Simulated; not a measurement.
```
CELL_PARAMETERS angstrom
      6.32012     0.00000     0.00000
     -3.16006     5.47338     0.00000
      0.00000     0.00000    31.48000
ATOMIC_POSITIONS crystal
  S  0.33510 0.97677 0.30281
  S  0.64167 0.66490 0.30281
  S  0.02323 0.35833 0.30281
  Zr 0.00000 0.00000 0.34213
  Zr 0.33333 0.66667 0.36047
  Zr 0.66667 0.33333 0.34092
  S  0.32825 0.28189 0.39549
  S  0.71811 0.04636 0.39549
  S  0.95364 0.67175 0.39549
  Zr 0.51151 0.51453 0.46217
  Zr 0.48547 0.99698 0.46217
  Zr 0.00302 0.48849 0.46217
  Zr 0.00000 0.00000 0.45434
  Zr 0.66667 0.33333 0.54343
  Zr 0.67071 0.84475 0.54155
  Zr 0.17405 0.32929 0.54155
  Zr 0.15525 0.82595 0.54155
  Zr 0.50000 0.50000 0.62563
  Zr 0.50000 0.00000 0.62563
  Zr 0.00000 0.50000 0.62563
  Zr 0.00000 0.00000 0.62429
  Zr 0.66667 0.33333 0.70377
  Zr 0.66667 0.83333 0.70309
  Zr 0.16667 0.33333 0.70309
  Zr 0.16667 0.83333 0.70309
```

The numbers are results of PBE+D3(BJ) (plane waves to 420 eV, PAW), not measurements. Scalar-relativistic, without spin–orbit coupling. Its k-point mesh 6×6×1, Fermi–Dirac width 0.05 eV. A dipole correction is on.

**Question.** Name the layers and their stacking, and give its binding and band alignment.

**Answer.** Zr-slab (2×2) on ZrS2 (√3×√3), lattices turned by 30° to each other, started at a shift of (2/3,1/3) (ZrS2 octahedral (1T); layers strained to one cell); relaxed from a spacing of 2.9 Å in a fixed cell, with the upper two Zr layers held in-plane and the threefold symmetry (P3) kept, so it need not be a free minimum, and another start can end elsewhere.
- step of the vacuum level across the stack (top less bottom): -0.89 eV
- in-plane strain of Zr-slab against the same thin slab relaxed alone: +0.3 %
- interaction energy of the frozen layers: -187.2 meV/Å²
- interaction energy without the D3 term at this geometry: -129.0 meV/Å²
- work functions of the lower and upper faces: 5.15 and 4.26 eV
- estimate of the barrier from a rigid shift of the sheet's edges: withheld, since binding this strong or this close can mix the sheet's bands with the metal's
- work function of the Zr-slab alone, frozen as in the stack, at the face that meets ZrS2: 4.17 eV
- electron barrier by the Schottky–Mott rule, from the layers frozen as in the stack: -0.99 eV
